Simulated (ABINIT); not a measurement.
ABINIT run on PbSe (Fm-3m, 2 atoms in the cell): self-consistent single point.

Computed with PBE, spin-orbit coupling, norm-conserving pseudopotentials (PseudoDojo nc-fr-04 PBE standard) (plane waves; ABINIT).

```xyz
2
Lattice="0.0000 3.0600 3.0600 3.0600 0.0000 3.0600 3.0600 3.0600 0.0000" Properties=species:S:1:pos:R:3 pbc="T T T"
Pb     0.0000     0.0000     0.0000
Se     3.0600     3.0600     3.0600
```

Reference input (self-consistent single point, DFT, PBE, plane waves, norm-conserving pseudopotentials (PseudoDojo nc-sr-05 PBE standard)): pseudos = [Pb.upf, Se.upf]; ecut = 43 Ha; ixc = 11; occopt = 3; tsmear = 0.00036749 Ha; ngkpt = 6 6 6; nshiftk = 1; shiftk = 0 0 0; potentials = PseudoDojo nc-sr-05 PBE standard; nband = 21; kptopt = 1; nstep = 60. This run's input differs from it in these lines:

```diff
@@ -1,2 +1,2 @@
-# PbSe, PseudoDojo nc-sr-05 PBE standard
+# PbSe, PseudoDojo nc-fr-04 PBE standard
 pp_dirpath "./"
@@ -17,5 +17,7 @@
 ixc 11
+nspinor 2
+nspden 1
 occopt 3
 tsmear 0.00036749
-nband 21
+nband 48
 kptopt 1
```

Its files differ too (potentials: PseudoDojo nc-sr-05 PBE standard → PseudoDojo nc-fr-04 PBE standard).

Log, with long lists cut:

```
--- !BeginCycle
solver: {iscf: 7, nstep: 60, nline: 4, wfoptalg: 0, }
tolerances: {toldfe: 1.00E-09, }
...

     iter   Etot(hartree)      deltaE(h)  residm     vres2
 ETOT  1  -191.32344888465    -1.913E+02 8.641E-01 1.650E+02
 ETOT  2  -191.48315871812    -1.597E-01 8.980E-03 3.279E+01
 ETOT  3  -191.48631856442    -3.160E-03 1.352E-02 2.509E-01
 ETOT  4  -191.48633156707    -1.300E-05 3.603E-03 1.922E-02
 ETOT  5  -191.48633337763    -1.811E-06 3.301E-03 7.885E-03
 ETOT  6  -191.48633397262    -5.950E-07 1.426E-03 1.230E-04
 ETOT  7  -191.48633398627    -1.365E-08 1.202E-03 2.000E-06
 ETOT  8  -191.48633398652    -2.480E-10 9.081E-04 1.960E-08
 ETOT  9  -191.48633398653    -9.720E-12 1.189E-03 1.670E-10
 At SCF step    9, etot is converged :
  for the second time, diff in etot=  9.720E-12 < toldfe=  1.000E-09

 Cartesian components of stress tensor (hartree/bohr^3)
  sigma(1 1)= -6.37146074E-05  sigma(3 2)=  0.00000000E+00
  sigma(2 2)= -6.37146074E-05  sigma(3 1)=  0.00000000E+00
  sigma(3 3)= -6.37146074E-05  sigma(2 1)=  0.00000000E+00

 ----iterations are completed or convergence reached----

 reduced coordinates (array xred) for    2 atoms
       0.000000000000      0.000000000000      0.000000000000
       0.500000000000      0.500000000000      0.500000000000
 cartesian forces (eV/Angstrom) at end:
    1     -0.00000000000000    -0.00000000000000    -0.00000000000000
    2     -0.00000000000000    -0.00000000000000    -0.00000000000000
 frms,max,avg= 0.0000000E+00 0.0000000E+00   0.000E+00  0.000E+00  0.000E+00 e/A
   [... lines left out ...]
 Fermi (or HOMO) energy (hartree) =   0.15410   Average Vxc (hartree)=  -0.36781
   [... lines left out ...]
total_energy        : -1.91486333986528E+02
total_energy_eV     : -5.21060813805157E+03
band_energy         : -2.08664740787552E+01
...

-Cartesian components of stress tensor (GPa)         [Pressure=  1.8745E+00 GPa]
- sigma(1 1)= -1.87454815E+00  sigma(3 2)=  0.00000000E+00
- sigma(2 2)= -1.87454815E+00  sigma(3 1)=  0.00000000E+00
- sigma(3 3)= -1.87454815E+00  sigma(2 1)=  0.00000000E+00

 Calculation completed.
```

The run converged in 9 iterations. Against the reference run the pressure goes from 2.31 to 1.87 GPa and the gap on the mesh goes from 0.291 to 0.195 eV. These gaps carry no sign: near this lattice constant, PBE with spin-orbit coupling is known to swap PbSe's band edges at L, so the two values can't be read as a simple narrowing, nor the second as a normal gap.

The starting cell has typed, rounded lattice constants, without a prior relaxation at this level.

Cost on one core of a shared machine: roughly 10 min.
